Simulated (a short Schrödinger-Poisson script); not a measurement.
MOS inversion layer, ZrO2 on p-type Si(100)

Structure: MOS inversion layer, ZrO2 on p-type Si(100), at 300 K.

```tsv
layer	material	thickness (nm)	Na (cm⁻³)
1	ZrO2	5.9	-
2	Si	330	1.7e18
```

Constants are typed, rounded textbook-type inputs, not results; the design itself was drawn at random and stands for no fabricated device. ZrO2: permittivity 25, conduction-band edge (eV) 1.45, gap (eV) 5.7, electron mass (mₑ) 0.3. Si: permittivity 11.7, conduction-band edge (eV) 0, gap (eV) 1.124, Nv at 300 K (cm⁻³) 3.1e19.

Channel valleys (confinement mass, in-plane density-of-states mass, number): Δ2 0.916, 0.19, 2; Δ4 0.19, 0.417, 4. At the gate the conduction-band edge of layer 1 lies 1.6 eV − eVg above the Fermi level of the channel; the field vanishes at the back. Gaps are held at their typed values at every temperature. Mesh 0.03 nm at interfaces.

From a short Schrödinger-Poisson script (our own, NumPy): 1D Poisson equation in equilibrium, electrons quantum, Hartree (BenDaniel-Duke, 12 states a valley, the channel's in-plane mass for all, wave functions ending at the dielectric), parabolic valleys, classical holes, full ionisation, no traps, pinning or gate leakage.

| Vg (V) | electrons (cm⁻²) | C (μF/cm²) | Δ2 E0 (meV) | Δ2 E1 (meV) | Δ4 E0 (meV) | Δ4 E1 (meV) |
|---|---|---|---|---|---|---|
| 0.2 | 1.36e8 | 0.361 | 270.8 | 366.1 | 358.7 | 512.1 |
| 0.25 | 7.08e8 | 0.356 | 227.9 | 325.0 | 317.4 | 474.1 |
| 0.3 | 3.70e9 | 0.362 | 184.9 | 283.8 | 276.1 | 435.8 |
| 0.35 | 1.90e10 | 0.424 | 142.4 | 243.0 | 235.2 | 397.9 |
| 0.4 | 8.78e10 | 0.683 | 102.4 | 204.7 | 196.8 | 362.2 |
| 0.45 | 3.04e11 | 1.21 | 69.6 | 173.7 | 165.8 | 333.6 |
| 0.5 | 7.13e11 | 1.70 | 46.3 | 152.4 | 144.6 | 314.1 |
| 0.55 | 1.26e12 | 2.01 | 29.8 | 138.0 | 130.5 | 301.4 |
| 0.6 | 1.90e12 | 2.19 | 17.3 | 127.7 | 120.4 | 292.5 |
| 0.65 | 2.59e12 | 2.31 | 7.1 | 119.8 | 112.7 | 285.9 |
| 0.7 | 3.31e12 | 2.39 | -1.5 | 113.4 | 106.5 | 280.6 |
| 0.75 | 4.06e12 | 2.45 | -9.2 | 107.9 | 101.3 | 276.3 |
| 0.8 | 4.82e12 | 2.50 | -16.1 | 103.2 | 96.8 | 272.6 |
| 0.85 | 5.60e12 | 2.54 | -22.6 | 98.9 | 92.7 | 269.4 |
| 0.9 | 6.39e12 | 2.57 | -28.7 | 95.1 | 89.1 | 266.5 |
| 0.95 | 7.19e12 | 2.59 | -34.4 | 91.5 | 85.7 | 263.9 |
| 1 | 8.00e12 | 2.61 | -40.0 | 88.1 | 82.5 | 261.5 |
| 1.05 | 8.82e12 | 2.63 | -45.3 | 85.0 | 79.6 | 259.3 |
| 1.1 | 9.64e12 | 2.65 | -50.5 | 82.0 | 76.8 | 257.2 |
| 1.15 | 1.05e13 | 2.67 | -55.6 | 79.2 | 74.1 | 255.3 |
| 1.2 | 1.13e13 | 2.68 | -60.5 | 76.5 | 71.5 | 253.5 |

Subbands count from the Fermi level.
